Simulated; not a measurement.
Rock-salt LaS was calculated with r²SCAN+SOC (plane waves, PAW).

Input file:

Input:
```yaml
crystal:
  lattice:
    - [0.0, 2.9244409774, 2.9244409774]
    - [2.9244409774, 0.0, 2.9244409774]
    - [2.9244409774, 2.9244409774, 0.0]
  atoms:
    - { symbol: La, position: [0.0, 0.0, 0.0] }
    - { symbol: S, position: [0.5, 0.5, 0.5] }
basis:
  ecutwfc: 560
  ecutrho_ratio: 4
  xc_grid: 3
kpoints:
  mp_grid: { grid: [16, 16, 16] }
hamiltonian:
  xc: r2scan
  dispersion: none
  pseudopotentials: { kind: paw }
scf:
  occupations: { method: fermi_dirac, width: 0.05 }
  convergence: { dr2_threshold: 0.0000000002 }
output:
  forces: true
  stress: true
  eigenvalues: true
magnetization:
  noncollinear: true
  spin_orbit: true
```

Task: How many irreducible k-points, plane waves at Γ does the program set up, and what pressure does the run end with?

Result: 145 irreducible k-points, 1459 plane waves at Γ; P = 1.78 GPa, so the cell is compressed and would expand at this level.

The run printed, among other lines:

```
Crystal: 2 atoms, lattice volume = 50.022 Å³
Basis set: ecut = 560 eV, 1459 PW (Γ), exchange–correlation on 96×96×96 points (27 copies of the dense FFT grid, shifted against one another)
Bands: 26, of which v1, the nominal top of the filled ones, is band 17 counted from 1 (16 counted from 0)
Symmetry: 48 space group operations + 48 with time reversal
k-points: 145 of 4096
Initial density: superposition of atomic densities (chi_scale 0.1, normalization cell, long waves kept (reshape's long-wave potential 0.00 eV rms))
Functional: x = r2scan, c = r2scan; τ floored in thin density (d = 2e-4 eV/Å³)
spin=Noncollinear: Kerker preconditioning applied to the charge; magnetization (m_x, m_y, m_z) channels mix plain (no charge-response kernel on spin).
SCF 1 converged in 9 iterations: F = -7161.059931 eV  dr2 = 1.49e-10
SCF converged after 9 iterations
Free energy (F): -7161.059931 eV
Internal energy: -7161.051387 eV  (E = F + TS)
E sigma→0 (E₀):  -7161.055659 eV
Fermi energy:    12.024342 eV
--- Forces (eV/Å), atoms counted from 1 ---
  atom   1  La    -0.00000000     0.00000000     0.00000000
  atom   2  S      0.00000000     0.00000000     0.00000000
--- Stress (GPa, compression-positive) ---
        1.776080       0.000000      -0.000000
       -0.000000       1.776080       0.000000
        0.000000      -0.000000       1.776080
  P = ⅓ Tr σ = 1.7761 GPa (17.761 kbar)
```

The cell is one volume of an energy–volume scan, off the minimum.

The PAW data were made under PBE.

The program is an electronic-structure code.
